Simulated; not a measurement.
Base system: HfS₂ in the CdI2 type structure (space group P-3m1, No. 164; a = 3.6057 Å, c = 5.7676 Å; layered, stacked along the Cartesian z axis). Axes: x lies along a and z along c of the hexagonal cell.

Calculations: PBE-D3(BJ), no spin-orbit coupling.

Strains are applied to the cell and any free atomic positions relax.

One change was made to it. Results:

```json
[
 {"quantity": "energy relative to the base (free energy F)", "base": "0 meV/atom", "after": "+9.3 meV/atom"},
 {"quantity": "smallest direct gap", "base": "1.81 eV", "after": "1.54 eV"},
 {"quantity": "band gap", "base": "0.85 eV", "after": "0.63 eV"}
]
```

### Question
Which change produced these results?
A. uniaxial strain ε_xx = −0.50 %
B. uniaxial strain ε_xx = +2.50 %
C. uniaxial strain ε_xx = −3.00 %

### Answer
C, uniaxial strain ε_xx = −3.00 %. For comparison, the band gap in the other runs: uniaxial strain ε_xx = −0.50 % gives 0.82 eV; uniaxial strain ε_xx = +2.50 % gives 0.92 eV.

With Hf present, leaving out spin-orbit coupling can change the band edges. Gaps are Kohn–Sham eigenvalue differences; semilocal functionals usually give less than the measured gap. Whether these cells are dynamically stable was not tested.
